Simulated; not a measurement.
Starting structure for a constructed model of the (100) surface of rock-salt TaC, a layer of Ru, one atom over each Ta (bottom of the slab: a bare face, its two planes held).

```xyz
13
Lattice="3.1647 0.0000 0.0000 0.0000 3.1647 0.0000 0.0000 0.0000 30.5000" Properties=species:S:1:pos:R:3 pbc="T T T"
C      0.0000     0.0000     8.0155
Ta     1.5824     1.5824     8.0155
C      1.5824     1.5824    10.2533
Ta     0.0000     0.0000    10.2533
C      0.0000     0.0000    12.4911
Ta     1.5824     1.5824    12.4911
C      1.5824     1.5824    14.7289
Ta     0.0000     0.0000    14.7289
C      0.0000     0.0000    16.9667
Ta     1.5824     1.5824    16.9667
C      1.5824     1.5824    19.2045
Ta     0.0000     0.0000    19.2045
Ru     0.0000     0.0000    22.4845
```

Method: PBE (plane waves to 420 eV, PAW).

Set-up: 13 atoms, 14.5 Å thick at the start; mesh 12x12x1; 0.1 eV smearing; dipole correction on; 4 atoms held, the rest relaxed; symmetry of the start imposed; no spin, no spin-orbit, no U. Held atoms (counted from 1): 1, 2, 3, 4.

Problem. Which atoms move most when this structure relaxes, how far, and what energy is gained?

Solution. the energy falls by 1.01 eV. In PBE it lies 2.13 eV a 1x1 cell over the lowest computed structure of the same composition (a layer of Ru, one atom over each C). Moves over a fifth of the largest (Å, atoms counted from 1):

| atom | Δx | Δy | Δz |
|---|---|---|---|
| Ru13 | 0.00 | 0.00 | -0.68 |
| Ta12 | 0.00 | 0.00 | 0.28 |

Path of the relaxation:

| step | E − E_final (eV) | largest force component (eV/Å) |
|---|---|---|
| 1 | 1.009 | 1.136 |
| 2 | 0.717 | 1.173 |
| 4 | 0.169 | 0.981 |
| 5 | 0.097 | 1.455 |
| 7 | 0.023 | 0.463 |
| 8 | 0.002 | 0.117 |
| 10 | 0.000 | 0.012 |
| 11 | 0.000 | 0.012 |
